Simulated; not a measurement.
**PdIn: stress against strain**

PdIn (CsCl type, Pm-3m, 18.071 Å³/atom at rest, cube axes along x, y and z) under a strain ε along a cube axis (axis z), the other axes held. PBE in a plane-wave DFT program (PAW, default set), 420 eV, 17×17×17 Γ-centred mesh, Fermi-Dirac smearing 0.10 eV; ions are relaxed within the symmetry of each cell. Stress is positive for a compressed cell.

Here s stands for strain and y for stress zz.

```
strain (%)  stress zz (GPa)
----------  ---------------
-3.00                     ?
-1.50                  2.01
-1.00                  1.31
-0.50                  0.64
0.00                   0.00
0.50                  -0.62
1.00                  -1.22
1.50                  -1.79
```

Fit y of the 7 rows that show it with a straight line. Means: s 0, y 0.047. About the means, the sum of products is -8.8600 and the sum of squares of s is 7.0000; the slope is their ratio. Least squares gives y = 0.047 - 1.2657·s. Residuals (row less fit): 0.064, -0.003, -0.040, -0.047, -0.034, -0.001, 0.062; standard error 0.051 (degrees of freedom: 5). The slope gives the elastic constant C11 = 127 ± 1.9 GPa.

Task: Estimate the missing y (s = -3.00); what did the run itself give?

Result: y = 0.047 - 1.2657 × (-3.0) = 3.844 GPa. The calculation gives 4.31 GPa, 0.466 GPa above the prediction (7.6 % of the range of y in the table). The row lies outside the fitted rows, so this is an extrapolation. From the scatter of the fitted rows alone, a prediction at this place has a standard error of 0.079 GPa, so the miss is 5.9 times that.

One order more, fitted to all 13 runs of the series, follows each within 0.03, so the miss is the next term of a smooth law. In a metal these values are sensitive to mesh and smearing; energies are taken to zero smearing, stresses follow the free energy. Rows are the converged runs of the series near zero and its far end; series whose fitted rows scatter by over a few per cent of the range, as at a crossing or softening among them, aren't shown in this form. Most that stay on the fit to the last digits aren't either.
